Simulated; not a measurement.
SrHfO₃ (Pm-3m), PBEsol, rigid bands: N_v = 3.68e20 cm⁻³ at 300 K and a hole conductivity mass of 2.05 mₑ.

**Question.** For 1e16 holes per cm³ at 300 K, place the Fermi level, estimate the Seebeck coefficient of a parabolic band with constant τ, and give mobility and conductivity for τ = 20 fs.

**Answer.** The level lies k_BT ln(N_v/p) = 0.272 eV above the valence-band maximum. S ≈ +(k_B/e)[ln(N_v/p) + 5/2] = 1121 μV/K, against 1127 μV/K from the full bands (mean over directions). μ = eτ/m = 17.2 cm²/(V·s) and σ = peμ = 0.0275 S/cm. τ is assumed, not computed.

Band transport and this doping are assumed; polarons and phonon drag are left out. Spin-orbit coupling is left out; where it splits the top of the valence band, N_v and the p-type Seebeck coefficient come out somewhat high without it.

Formula and space group known from diffraction (Crystallography Open Database), not checked to be the room-temperature form: SrHfO3 (Pm-3m).
